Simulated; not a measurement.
Base system: InAs in the zinc blende structure (space group F-43m, No. 216; a = 6.1863 Å). Axes: x, y, z lie along the cube axes.

The values are results of an electronic-structure code, PBE, PAW, cutoff 420 eV, no spin-orbit coupling, not measurements.

Base values:

```
Quantity                           Result
-----------------------------  ----------
Pressure                          0.0 GPa
Shortest interatomic distance  5.062 bohr
```

The change: tensile biaxial strain of 1.00 % in the plane normal to [001], as in epitaxy on a mismatched substrate; the out-of-plane cell vector and the atoms relax.

Question: Estimate the effect on the energy relative to the base.

Answer: The energy goes up by 1.2 meV/atom.

Question: What happens to the pressure?

Answer: The pressure (mean of the normal stresses, compression positive) goes from zero to -0.4 GPa.

Question: What happens to the shortest interatomic distance?

Answer: The shortest interatomic distance goes up by 0.016 bohr (5.062 bohr → 5.078 bohr).

Whether these cells are dynamically stable was not tested. The final runs are not spin-polarised.
